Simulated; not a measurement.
```
CELL_PARAMETERS angstrom
      0.00000     3.34421     3.07842
      3.34421     0.00000     3.07842
      3.34421     3.34421     0.00000
ATOMIC_POSITIONS crystal
  Sn 0.00000 0.00000 0.00000
  Sn 0.25000 0.25000 0.25000
```

All values below come from PBEsol, rigid bands (plane waves, PAW, scalar-relativistic). Condition of this run: uniaxial stress zz = 2 GPa (compression positive) (the target of the relaxation). How the cell was made: cell and atoms relaxed with PBEsol, then loaded as said.

Problem. Is this a good metal at this level?

Solution. No. No gap shows, but r2SCAN opens one on the same cell, so the gap hangs on the functional (that test had no spin-orbit coupling). The cell is grey tin (diamond structure) under load; without load, grey tin is a zero-gap semimetal in experiment. N(E_F) = 0.151 states/eV a cell at 300 K and the Drude plasma energy along the best axis is 1.64 eV, several times under that of a simple or noble metal.

Spin-orbit coupling is left out; it can open or close a small gap.
